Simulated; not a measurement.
Start of a relaxation of (Ca,Sr)ZrO3 alloy cell CaSrZr2O6 (GdFeO3-type perovskite start), prepared with a machine-learned potential:

```
CELL_PARAMETERS angstrom
      0.00000     0.00000     5.75346
      5.86776     0.00000     0.00000
      0.00000     8.20433     0.00000
ATOMIC_POSITIONS crystal
  Ca 0.00826 0.54397 0.25000
  Sr 0.98947 0.46342 0.75000
  Sr 0.51053 0.96342 0.75000
  Ca 0.49174 0.04397 0.25000
  Zr 0.99903 0.00106 0.00504
  Zr 0.50097 0.50106 0.00504
  Zr 0.50097 0.50106 0.49497
  Zr 0.99903 0.00106 0.49497
  O  0.20322 0.29588 0.44403
  O  0.79433 0.70778 0.54123
  O  0.70567 0.20778 0.54123
  O  0.29678 0.79588 0.44403
  O  0.29678 0.79588 0.05597
  O  0.70567 0.20778 0.95877
  O  0.79433 0.70778 0.95877
  O  0.20322 0.29588 0.05597
  O  0.89620 0.95982 0.25000
  O  0.07983 0.02335 0.75000
  O  0.42017 0.52335 0.75000
  O  0.60380 0.45982 0.25000
```

Computed with PBE (plane waves to 420 eV, PAW). Spin–orbit coupling is left out. Its k-point mesh 4×4×3, Fermi–Dirac width 0.01 eV.

Held fixed: nothing of the cell; free forces relaxed under 0.03 eV/Å.

**Question.** What does it relax into, and how much energy is released?

**Answer.** The energy falls by 0.035 eV, and the end has space group Pmc2_1, which the start had and the run cannot lower.

```
CELL_PARAMETERS angstrom
      0.00000     0.00000     5.71703
      5.84487     0.00000     0.00000
      0.00000     8.16721     0.00000
ATOMIC_POSITIONS crystal
  Ca 0.00812 0.54637 0.25000
  Sr 0.98889 0.46197 0.75000
  Sr 0.51111 0.96197 0.75000
  Ca 0.49188 0.04637 0.25000
  Zr 0.99888 0.00097 0.00500
  Zr 0.50112 0.50097 0.00500
  Zr 0.50112 0.50097 0.49500
  Zr 0.99888 0.00097 0.49500
  O  0.20337 0.29628 0.44469
  O  0.79391 0.70771 0.54087
  O  0.70609 0.20771 0.54087
  O  0.29663 0.79628 0.44469
  O  0.29663 0.79628 0.05531
  O  0.70609 0.20771 0.95913
  O  0.79391 0.70771 0.95913
  O  0.20337 0.29628 0.05531
  O  0.89687 0.96091 0.25000
  O  0.07863 0.02084 0.75000
  O  0.42137 0.52084 0.75000
  O  0.60313 0.46091 0.25000
```
